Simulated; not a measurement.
A structure of Co 3C slid on a slip plane (in a parent form that need not be the stable one; started ferromagnetic) off equilibrium:

```
CELL_PARAMETERS angstrom
      2.49060     0.00000     0.00000
     -1.24530     2.15692     0.00000
      0.00000     0.28759    18.30211
ATOMIC_POSITIONS crystal
  Co 0.00000 0.00000 0.00000
  Co 0.32593 0.65185 0.11111
  Co 0.65185 0.30370 0.22222
  Co 0.97778 0.95556 0.33333
  Co 0.30370 0.60741 0.44444
  Co 0.62963 0.25926 0.55556
  Co 0.95556 0.91111 0.66667
  Co 0.28148 0.56296 0.77778
  Co 0.60741 0.21481 0.88889
```
Starting moments (μB, in the order of the record's atoms Co Co Co Co Co Co Co Co Co): 1.7 1.7 1.7 1.7 1.7 1.7 1.7 1.7 1.7.

These are PBE (plane waves to 420 eV, PAW) values and carry that method's errors. No spin–orbit coupling. Its k-point mesh 27×27×5, Fermi–Dirac width 0.1 eV.

Question: What forces act on the atoms (eV/Å, in the order given)?

Answer: 
```tsv
atom	Fx	Fy	Fz
Co1	0.000	-0.189	0.128
Co2	0.000	-0.027	-0.020
Co3	0.000	0.007	0.007
Co4	0.000	-0.003	-0.002
Co5	0.000	0.000	0.000
Co6	0.000	0.003	0.002
Co7	0.000	-0.007	-0.007
Co8	0.000	0.027	0.020
Co9	0.000	0.189	-0.128
```
